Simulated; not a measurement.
A run: TiB2 with a change (Ga on a B site); Kohn–Sham DFT with the PBEsol functional, run with PAW and 420 eV plane waves, spin-orbit coupling left out, earlier PAW set.

Input:

Input:
```yaml
crystal:
  lattice:
    - [6.0345673388, 0, 0]
    - [-3.0172836694, 5.2260886162, 0]
    - [3.0172836694, 5.2260886162, 3.1849485019]
  atoms:
    - { symbol: Ti, position: [0.0028566836, 0.0048266104, -0.0096786642] }
    - { symbol: Ti, position: [0.0061002265, 0.5053418327, -0.0070725507] }
    - { symbol: Ti, position: [0.4989599333, -0.0016619028, 0.0058267077] }
    - { symbol: Ti, position: [0.5011334719, 0.5018829643, -0.0028240879] }
    - { symbol: Ga, position: [0.6523080112, 0.8219788124, 0.5095686981] }
    - { symbol: B, position: [0.6649462593, 0.3347267498, 0.4996949465] }
    - { symbol: B, position: [0.1679521509, 0.8383312376, 0.4928710443] }
    - { symbol: B, position: [0.1615183195, 0.3276337167, 0.5107193643] }
    - { symbol: B, position: [0.8296373069, 0.6621889394, 0.4987079899] }
    - { symbol: B, position: [0.8369186892, 0.1685447915, 0.501777202] }
    - { symbol: B, position: [0.3319270788, 0.6705394377, 0.5001562063] }
    - { symbol: B, position: [0.3358511211, 0.1677698677, 0.4974253209] }
basis: { ecutwfc: 420, ecutrho_ratio: 4, xc_grid: 2, fft_grid_basis: typed }
kpoints: { mp_grid: { grid: [9, 9, 9] } }
hamiltonian:
  xc: pbesol
  dispersion: none
  pseudopotentials: { paw: { folder: ./paw }, kind: paw }
scf: { occupations: { method: fermi_dirac, width: 0.05 }, convergence: { dr2_threshold: 0.0000000012 } }
relax: { f_tol: 0.02, max_steps: 45 }
output: { forces: true, stress: true }
checkpoint: { write: state.ck, write_every: 1000 }
```

Output (explanatory and most iteration lines left out):

```
Relaxation: its limit of steps is 45 (relax.max_steps)
Pseudopotential: Ti, paw, valence charge 12
Pseudopotential: Ga, paw, valence charge 13
Pseudopotential: B, paw, valence charge 3
Crystal: 12 atoms, lattice volume = 100.444 Å³
Basis set: ecut = 420 eV, 1997 PW (Γ), exchange–correlation on 90×90×96 points (8 copies of the dense FFT grid, shifted against one another)
Bands: 53, of which v1, the nominal top of the filled ones, is band 41 counted from 1 (40 counted from 0)
Symmetry: 1 space group operations
Space group: P1 (ITA 1), of the structure as read, at distance tolerance 4.6e-5 Å
k-points: 365 of 729 (time reversal used)
Functional: x = pbesol(κ = 0.804, μ = 0.12345679012345678), c = pbesol(β = 0.046)
SCF iter   1: F=—  HF=-14719.382995 eV  |F-HF|=—  |Δ(HF+E_count)|=         —  Δρ=1.11e-1  dr2=1.76e1  ethr=3.10e-3  ⟨swp⟩=5.6  Hψ=65046  notcnv=0  defer=94
SCF iter   2: F=—  HF=-14715.914573 eV  |F-HF|=—  |Δ(HF+E_count)|=    3.47e0  Δρ=5.09e-2  dr2=4.23e0  ethr=3.10e-3  ⟨swp⟩=3.0  Hψ=38104  notcnv=0  defer=1341
SCF 1 converged in 11 iterations: F = -14714.880453 eV  dr2 = 6.15e-10
relax step   1: F+E_penalty+E_count = -14714.88045327 eV  Δ(F+E_penalty+E_count) = +0.000e0 eV  max|allowed force component| = 5.855e0 eV/Å  Δτ_max = 0.0000 Å  (11 SCF iters, accepted)
Crystal: 12 atoms, lattice volume = 100.444 Å³
SCF iter   1: F=—  HF=-14716.727483 eV  |F-HF|=—  |Δ(HF+E_count)|=         —  Δρ=1.93e-2  dr2=1.31e0  ethr=1.60e-3  ⟨swp⟩=1.1  Hψ=65339  notcnv=0  defer=1155
SCF iter   2: F=—  HF=-14716.551725 eV  |F-HF|=—  |Δ(HF+E_count)|=   1.76e-1  Δρ=1.22e-2  dr2=6.16e-1  ethr=1.60e-3  ⟨swp⟩=1.2  Hψ=18237  notcnv=0  defer=1155
SCF 2 converged in 10 iterations: F = -14716.392437 eV  dr2 = 2.38e-10
relax step   2: F+E_penalty+E_count = -14716.39243661 eV  Δ(F+E_penalty+E_count) = -1.512e0 eV  max|allowed force component| = 2.555e0 eV/Å  Δτ_max = 0.1191 Å  (10 SCF iters, accepted)
Crystal: 12 atoms, lattice volume = 100.444 Å³
SCF iter   1: F=—  HF=-14716.703464 eV  |F-HF|=—  |Δ(HF+E_count)|=         —  Δρ=9.50e-3  dr2=2.09e-1  ethr=2.55e-4  ⟨swp⟩=1.2  Hψ=60873  notcnv=0  defer=1160
SCF iter   2: F=—  HF=-14716.678816 eV  |F-HF|=—  |Δ(HF+E_count)|=   2.46e-2  Δρ=5.59e-3  dr2=8.33e-2  ethr=2.55e-4  ⟨swp⟩=2.0  Hψ=21040  notcnv=0  defer=1160
SCF 3 converged in 9 iterations: F = -14716.661828 eV  dr2 = 6.84e-10
relax step   3: F+E_penalty+E_count = -14716.66182754 eV  Δ(F+E_penalty+E_count) = -2.694e-1 eV  max|allowed force component| = 5.462e-2 eV/Å  Δτ_max = 0.0719 Å  (9 SCF iters, accepted)
Crystal: 12 atoms, lattice volume = 100.444 Å³
SCF iter   1: F=—  HF=-14716.661858 eV  |F-HF|=—  |Δ(HF+E_count)|=         —  Δρ=7.51e-4  dr2=1.17e-3  ethr=1.94e-5  ⟨swp⟩=2.1  Hψ=32997  notcnv=0  defer=1151
SCF iter   2: F=—  HF=-14716.661676 eV  |F-HF|=—  |Δ(HF+E_count)|=   1.82e-4  Δρ=4.35e-4  dr2=4.35e-4  ethr=1.43e-6  ⟨swp⟩=1.0  Hψ=22265  notcnv=0  defer=1151
SCF 4 converged in 7 iterations: F = -14716.661634 eV  dr2 = 4.52e-10
relax step   4: F+E_penalty+E_count = -14716.66163445 eV  Δ(F+E_penalty+E_count) = +1.931e-4 eV  max|allowed force component| = 9.202e-2 eV/Å  Δτ_max = 0.0058 Å  (7 SCF iters, rejected (line search))
Crystal: 12 atoms, lattice volume = 100.444 Å³
SCF iter   1: F=—  HF=-14716.662173 eV  |F-HF|=—  |Δ(HF+E_count)|=         —  Δρ=4.90e-4  dr2=5.54e-4  ethr=5.00e-6  ⟨swp⟩=2.0  Hψ=32442  notcnv=0  defer=1139
SCF iter   2: F=—  HF=-14716.662095 eV  |F-HF|=—  |Δ(HF+E_count)|=   7.82e-5  Δρ=2.86e-4  dr2=2.12e-4  ethr=6.76e-7  ⟨swp⟩=1.0  Hψ=22265  notcnv=0  defer=1139
SCF 5 converged in 7 iterations: F = -14716.662112 eV  dr2 = 2.12e-10
relax step   5: F+E_penalty+E_count = -14716.66211188 eV  Δ(F+E_penalty+E_count) = -2.843e-4 eV  max|allowed force component| = 5.670e-4 eV/Å  Δτ_max = 0.0024 Å  (7 SCF iters, accepted)
[...]
E sigma→0 (E₀):  -14716.655462 eV
Entropy (-TS):   -0.013300 eV (-1.108 meV/atom)
Fermi energy:    16.725188 eV
--- Forces (eV/Å), atoms counted from 1 ---
  atom   1  Ti    -0.00000728     0.00006449     0.00005154
  atom   2  Ti     0.00016369    -0.00016407    -0.00013731
  atom   3  Ti    -0.00000366     0.00016448    -0.00023974
  atom   4  Ti    -0.00003001    -0.00011446     0.00009703
  atom   5  Ga     0.00003478     0.00010706     0.00038594
  atom   6  B     -0.00008137     0.00012118    -0.00009755
  atom   7  B      0.00015324    -0.00002048    -0.00003084
  atom   8  B      0.00004353     0.00012732    -0.00005994
  atom   9  B      0.00056696    -0.00036844    -0.00002449
  atom  10  B     -0.00010607     0.00043963     0.00017371
  atom  11  B     -0.00042720    -0.00025265    -0.00002941
  atom  12  B     -0.00030726    -0.00010400    -0.00008879
--- Stress (GPa, compression-positive) ---
       35.268183       0.000096      -0.000001
        0.000096      35.268089      -0.000264
       -0.000001      -0.000264      18.429606
  P = ⅓ Tr σ = 29.6553 GPa (296.553 kbar)
--- Relaxed structure (5 steps of the walk, 4 accepted, 0 SCFs on fresh bases) ---
  atoms:
    - { symbol: Ti, position: [-0.010350972289747865, -0.018881507826214967, -0.00023783412550973696] }
    - { symbol: Ti, position: [-0.010354289648142738, 0.5097055024282601, -0.00023570856198361242] }
    - { symbol: Ti, position: [0.49917033078393247, 0.00016941908563688276, -0.00023110602157817536] }
    - { symbol: Ti, position: [0.5182380864240276, 0.5097089644182017, -0.00023900663764794835] }
    - { symbol: Ga, position: [0.665851369869864, 0.8335187686076138, 0.4997535413793916] }
    - { symbol: B, position: [0.6651500517571061, 0.3331594983372705, 0.4997675161704342] }
    - { symbol: B, position: [0.16618510419262505, 0.8341985685008926, 0.4997655958372172] }
    - { symbol: B, position: [0.1661870769792278, 0.3331611179833451, 0.4997656994858954] }
    - { symbol: B, position: [0.8470130243490099, 0.6523298003097755, 0.49976824599378117] }
    - { symbol: B, position: [0.8470226693792144, 0.19586244214759096, 0.49976136333303134] }
    - { symbol: B, position: [0.30348522504017694, 0.6523282510097789, 0.4997687975027726] }
    - { symbol: B, position: [0.33251157536270687, 0.16684223239784973, 0.49976507284419575] }
```

In so small a cell the defect repeats every few ångströms: this is an ordered compound, not a dilute defect. The mesh was chosen for an insulator and is coarse for the gapless case. The final runs are not spin-polarised. The cell was made from TiB2 (space group P6/mmm, No. 191) by this change: Ga on a B site. The defect cell is not spin-polarised.
